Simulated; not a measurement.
# CdSe/HgTe zinc blende (001) superlattice Cd6Hg6Se7Te5 on CdSe, with like interfaces (CdSe held in this type, which need not be the stable form)

A (001) superlattice of 6 double layers of CdSe and 6 of HgTe (both in the zinc blende type), in-plane lattice that of CdSe; the last plane of HgTe is replaced by that of CdSe, so both interfaces are alike; the cell holds Cd6Se7Hg6Te5 (CdSe held in this type, which need not be the stable form).

These are PBE (plane waves to 420 eV, PAW) values and carry that method's errors. Scalar-relativistic, without spin–orbit coupling; with elements this heavy it can move edges by tenths of an eV. Its k-point mesh 7×7×1, Fermi–Dirac width 0.01 eV.

The period is 39.88 Å and the in-plane lattice vector is 4.382 Å. The strain of bulk HgTe held on this lattice, in plane and along the normal is -6.83 %, then +8.84 %. The PBE gap of the superlattice over the mesh and listed points off it is under 0.05 eV, a closing that PBE's small gaps can cause.

```xyz
24
Lattice="4.3817 0.0000 0.0000 0.0000 4.3817 0.0000 0.0000 0.0000 39.8800" Properties=species:S:1:pos:R:3 pbc="T T T"
Cd     0.0000     0.0000     1.6941
Se     2.1908     0.0000     3.2405
Cd     2.1908     2.1908     4.7914
Se     0.0000     2.1908     6.3385
Cd     0.0000     0.0000     7.8883
Se     2.1908     0.0000     9.4372
Cd     2.1908     2.1908    10.9861
Se     0.0000     2.1908    12.5358
Cd     0.0000     0.0000    14.0830
Se     2.1908     0.0000    15.6338
Cd     2.1908     2.1908    17.1802
Se     0.0000     2.1908    18.7381
Hg     0.0000     0.0000    20.3364
Te     2.1908     0.0000    22.1462
Hg     2.1908     2.1908    23.9465
Te     0.0000     2.1908    25.7583
Hg     0.0000     0.0000    27.5660
Te     2.1908     0.0000    29.3772
Hg     2.1908     2.1908    31.1884
Te     0.0000     2.1908    32.9960
Hg     0.0000     0.0000    34.8079
Te     2.1908     0.0000    36.6082
Hg     2.1908     2.1908    38.4179
Se     0.0000     2.1908     0.1363
```
